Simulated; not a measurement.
Input and output of a self-consistent single point for HfO₂ (Fm-3m, 3 atoms in the cell) (unnamed code).

Method: HSE06, PAW files made with PBE (plane waves; the unnamed code).

```yaml
crystal:
  lattice:
    - [0.00000, 2.47104, 2.47104]
    - [2.47104, 0.00000, 2.47104]
    - [2.47104, 2.47104, 0.00000]
  atoms:
    - { symbol: Hf, position: [0.00000, 0.00000, 0.00000] }
    - { symbol: O, position: [0.75000, 0.75000, 0.75000] }
    - { symbol: O, position: [0.25000, 0.25000, 0.25000] }
```

Reference input (self-consistent single point, DFT, PBE0, plane waves, PAW files made with PBE): basis.ecutwfc = 420 eV; kpoints.mp_grid.grid = 8 8 8; hamiltonian.xc = pbe0; hamiltonian.pseudopotentials = {kind: paw} (the program's default PAW files); scf.occupations.method = gaussian; scf.occupations.width = 0.02 eV. This run's input differs from it in these lines:

Unnamed-code input:
```diff
@@ -15,3 +15,3 @@
 hamiltonian:
-  xc: pbe0
+  xc: hse06
   pseudopotentials: { paw: { folder: ./paw }, kind: paw }
```

Output, abridged:

```
   [... inner SCF lines left out ...]
SCF 1 stopped early in 6 iterations: F = -16862.025526 eV  dr2 = 2.37e-5
Functional: x = pbe(κ = 0.804, μ = 0.2195149727645171) + 0.25 (exact − pbe) at short range (hse, ω = 0.20786987370883472 Å⁻¹), c = pbe(β = 0.06672455060314922); HSE06 as pw.x's `hse` composes it (authors' and Libxc's form: `xc: wpbeh`)
Exchange kernel: α = 0.2500, screened, ω = 0.2079 Å⁻¹, Wigner–Seitz truncation, v(0) = 1046.9094 eV·Å³, q-mesh 8×8×8, nearest image of the exchange supercell L = 27.96 Å, pair-density grid 15×15×15, without the augmentation charges, whose exchange [...]
   [... lines left out ...]
hybrid outer 2: dexx = +3.476e-6 eV, tail = 2.75e-7 eV, Δε = 1.23e-2 eV (about 6.80e-4 eV left of the loop's levels)
Exchange kernel: α = 0.2500, screened, ω = 0.2079 Å⁻¹, Wigner–Seitz truncation, v(0) = 1046.9094 eV·Å³, q-mesh 8×8×8, nearest image of the exchange supercell L = 27.96 Å, pair-density grid 15×15×15, without the augmentation charges, whose exchange [...]
SCF 4 converged in 2 iterations: F = -16862.295053 eV  dr2 = 6.08e-10
hybrid outer 3: dexx = +3.764e-9 eV, tail = 1.75e-9 eV, Δε = 1.17e-4 eV (about 2.02e-5 eV left of the loop's levels), ΔF = 2.31e-18 eV/Å (tail 1.65e-18)
hybrid SCF converged: 3 outer / 12 inner (+6 warm-up), last move |dexx| = 3.76e-9 eV, tail = 1.75e-9 eV
Stability not checked (fock_operator)
Free energy (F): -16862.295053 eV
Frozen-core exchange: fock
Internal energy: -16862.295053 eV  (E = F + TS)
E sigma→0 (E₀):  -16862.295053 eV
Fermi energy:    18.080820 eV
--- Forces (eV/Å), atoms counted from 1 ---
  atom   1  Hf     0.00000000    -0.00000000    -0.00000000
   [... zero for the other atoms too ...]
--- Stress (GPa, compression-positive) ---
       21.542358       0.000000       0.000000
       -0.000000      21.542358       0.000000
        0.000000      -0.000000      21.542358
  P = ⅓ Tr σ = 21.5424 GPa (215.424 kbar)
  The stress holds the Pulay correction. Without it, at fixed plane waves, as pw.x and ABINIT print it: P = 21.0831 GPa
```

The run converged, with 18 iterations in all over 4 SCF loops. Against the reference run the pressure goes from 21.76 to 21.54 GPa and the gap on the mesh goes from 6.361 to 5.608 eV.

The starting cell comes from a database of computed structures (which also holds hypothetical and non-ambient phases and stackings), without a prior relaxation at this level. Its lattice was rescaled by a random factor within 2.5 % of one. Spin-orbit coupling is off. With a pressure of about 22 GPa the cell is away from its equilibrium volume at this level. The unnamed code's pressure includes its estimate of the finite-basis (Pulay) stress.

Cost on one core of a shared machine: roughly 80 s.
